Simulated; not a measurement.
Starting structure for the (211) surface of rock-salt HfN in its 1x1 cell (cut with top plane Hf + N, bottom plane Hf + N), outermost plane spacing 0.93 Å in the ideal cut.

```xyz
24
Lattice="3.2157 0.0000 0.0000 0.0000 7.8768 0.0000 0.0000 0.0000 26.5000" Properties=species:S:1:pos:R:3 pbc="T T T"
Hf     1.6078     2.6256     8.1444
N      1.6078     6.5640     8.1444
Hf     0.0000     5.2512     9.0727
N      0.0000     1.3128     9.0727
Hf     1.6078     0.0000    10.0010
N      1.6078     3.9384    10.0010
Hf     0.0000     2.6256    10.9293
N      0.0000     6.5640    10.9293
Hf     1.6078     5.2512    11.8576
N      1.6078     1.3128    11.8576
Hf     0.0000     0.0000    12.7859
N      0.0000     3.9384    12.7859
Hf     1.6078     2.6256    13.7141
N      1.6078     6.5640    13.7141
Hf     0.0000     5.2512    14.6424
N      0.0000     1.3128    14.6424
Hf     1.6078     0.0000    15.5707
N      1.6078     3.9384    15.5707
Hf     0.0000     2.6256    16.4990
N      0.0000     6.5640    16.4990
Hf     1.6078     5.2512    17.4273
N      1.6078     1.3128    17.4273
Hf     0.0000     0.0000    18.3556
N      0.0000     3.9384    18.3556
```

All values below come from PBE (plane waves to 420 eV, PAW).

Model: 24-atom slab, Hf12N12, 10.2 Å thick at the start (thin: gaps and levels are the slab's own), 12x5x1 mesh, Fermi-Dirac 0.1 eV, dipole correction, all atoms relaxed; symmetry of the start imposed; no spin, no spin-orbit, no U.

Q: Which atoms move most when this structure relaxes, how far, and what energy is gained?

A: the energy falls by 3.01 eV. Moves over a fifth of the largest (Å, atoms counted from 1):

| atom | Δx | Δy | Δz |
|---|---|---|---|
| N2 | 0.00 | -0.08 | 0.23 |
| N24 | 0.00 | 0.08 | -0.23 |
| Hf1 | 0.00 | 0.01 | 0.19 |
| Hf3 | 0.00 | 0.13 | -0.14 |
| Hf21 | 0.00 | -0.13 | 0.14 |
| Hf23 | 0.00 | -0.01 | -0.19 |
| Hf5 | 0.00 | 0.03 | -0.11 |
| Hf19 | 0.00 | -0.03 | 0.11 |
| Hf9 | 0.00 | -0.06 | -0.04 |
| Hf15 | 0.00 | 0.06 | 0.04 |
| Hf7 | 0.00 | 0.00 | 0.06 |
| N12 | 0.00 | 0.03 | 0.06 |
| N14 | 0.00 | -0.03 | -0.06 |
| Hf17 | 0.00 | 0.00 | -0.06 |

Path of the relaxation:

```
step  E − E_final (eV)  largest force component (eV/Å)
----  ----------------  ------------------------------
1                3.008                           3.872
2                0.222                           0.760
3                0.110                           0.659
4                0.010                           0.196
5                0.006                           0.110
6                0.000                           0.037
7                0.000                           0.005
```
